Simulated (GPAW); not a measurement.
A self-consistent single point of ZnS (P6_3mc, 8 atoms in the cell) with GPAW.

Method: PBE, GPAW PAW datasets PBE (gpaw-data 1.0.1) (plane waves; GPAW).

The change in words: lattice scaled by 0.97; ecut: 800 eV → 480 eV. Reference geometry:
```
ZnS
1.0
    3.80895     0.00000     0.00000
   -1.90447     3.29865     0.00000
    0.00000     0.00000    12.45260
Zn S
4 4
Direct
  0.66667   0.33333   0.74993
  0.33333   0.66667   0.24993
  0.00000   0.00000   0.50000
  0.00000   0.00000   0.00000
  0.66667   0.33333   0.93773
  0.33333   0.66667   0.43773
  0.00000   0.00000   0.68734
  0.00000   0.00000   0.18734
```

Reference input (self-consistent single point, DFT PBE, plane waves, GPAW PAW datasets PBE (gpaw-data 1.0.1)): mode = pw; ecut = 800 eV; xc = PBE; kpts = 5 5 2; mesh shift (steps) = 0.5 0.5 0.5; occupations.name = methfessel-paxton; occupations.width = 0.01 eV; occupations.order = 0; nbands = -8; convergence.forces = 0.001 eV/Å; convergence.bands = -6; symmetry.symmorphic = false. This run's input differs from it in these lines:

```diff
@@ -6,5 +6,5 @@
 atoms = Atoms(['Zn', 'Zn', 'Zn', 'Zn', 'S', 'S', 'S', 'S'],
-              cell=[[3.808950, 0.000000, 0.000000],
-                    [-1.904475, 3.298647, 0.000000],
-                    [0.000000, 0.000000, 12.452600]],
+              cell=[[3.694681, 0.000000, 0.000000],
+                    [-1.847341, 3.199688, 0.000000],
+                    [0.000000, 0.000000, 12.079022]],
               scaled_positions=[[0.666667, 0.333333, 0.749930],
@@ -19,3 +19,3 @@
 
-calc = GPAW(mode={'name': 'pw', 'ecut': 800},
+calc = GPAW(mode={'name': 'pw', 'ecut': 480},
             xc='PBE',
```

Log, with long lists cut:

```
     iter     time        total  log10-change:
                         energy   eigst   dens  force
iter:   1 --:--:--   -27.572593   +0.69
iter:   2 --:--:--   -27.875877   +0.27  -1.19
iter:   3 --:--:--   -27.217937   -0.56  -1.22
iter:   4 --:--:--   -27.065511   -1.22  -1.41
iter:   5 --:--:--   -27.086749   -1.97  -1.61
iter:   6 --:--:--   -27.095577c  -2.56  -2.55
iter:   7 --:--:--   -27.163023   -2.43  -2.56
iter:   8 --:--:--   -27.076362   -2.28  -2.29
iter:   9 --:--:--   -27.088551   -2.37  -2.84
iter:  10 --:--:--   -27.077295c  -3.44  -2.84
iter:  11 --:--:--   -27.076821c  -4.10  -3.14
   [... lines left out ...]
iter:  14 --:--:--   -27.076717c  -5.25  -3.51
   [... 2 lines left out ...]
iter:  17 --:--:--   -27.076290c  -5.06  -3.77
iter:  18 --:--:--   -27.076286c  -6.49  -3.92
iter:  19 --:--:--   -27.076293c  -6.08  -3.93
iter:  20 --:--:--   -27.076312c  -5.18  -3.97
iter:  21 --:--:--   -27.076308c  -6.37  -4.16c
iter:  22 --:--:--   -27.076294c  -6.61  -4.18c
iter:  23 --:--:--   -27.076286c  -6.12  -4.30c
iter:  24 --:--:--   -27.076286c  -6.96  -4.42c
iter:  25 --:--:--   -27.076286c  -6.67  -4.45c
iter:  26 --:--:--   -27.076286c  -7.97c -4.70c
iter:  27 --:--:--   -27.076286c  -8.49c -4.77c -3.06c
Converged after 27 iterations.

Dipole moment: (-0.000000, 0.000000, 7.301028) |e|*Ang

Energy contributions relative to reference atoms: (reference = -238875.786202)

Kinetic:        +67.626270
Potential:      -54.921697
External:        +0.000000
XC:             -39.793919
Entropy (-ST):   +0.000000
Local:           +0.013061
SIC:             +0.000000
--------------------------
Free energy:    -27.076286
Extrapolated:   -27.076286

Showing only first 2 kpts
 Kpt  Band  Eigenvalues  Occupancy
  0    34      4.64869    2.00000
  0    35      4.77089    2.00000
  0    36      8.29207    0.00000
  0    37      8.83043    0.00000

  1    34      4.46127    2.00000
  1    35      4.51771    2.00000
  1    36      8.85306    0.00000
  1    37      9.50107    0.00000

Fermi level: 6.08785

Gap: 3.521 eV
Transition (v -> c):
   [... lines left out ...]
  2 Zn    0.00000    0.00000    0.02141
  3 Zn   -0.00000    0.00000    0.02141
  4 S     0.00000   -0.00000   -0.02419
  5 S     0.00000    0.00000   -0.02419
  6 S    -0.00000    0.00000   -0.01396
  7 S     0.00000    0.00000   -0.01396

Stress tensor:
    -0.067972    -0.000000     0.000000
    -0.000000    -0.067972    -0.000000
     0.000000    -0.000000    -0.069215
Stress (GPa, Voigt): [-10.8903 -10.8903 -11.0895  -0.       0.      -0.    ]
```

The run converged in 27 iterations. GPAW prints stress with tension positive. Against the reference run the free energy goes up by 76.7 meV/atom, the largest force goes from 0.011 to 0.024 eV/Å and the gap on the mesh goes from 3.088 to 3.521 eV. The shifted mesh leaves out Γ, where ZnS has its band edges, so both gaps are well above the true PBE gaps of these cells.

At such cutoffs GPAW's stress carries a finite-basis (Pulay) error, which enters relaxed cells too; its log prints stress with tension positive.

The starting cell comes from a database of computed structures (which also holds hypothetical and non-ambient phases and stackings), without a prior relaxation at this level. For this run, on top of that: lattice scaled by 0.97.

Cost on one core of a shared machine: roughly 80 s.
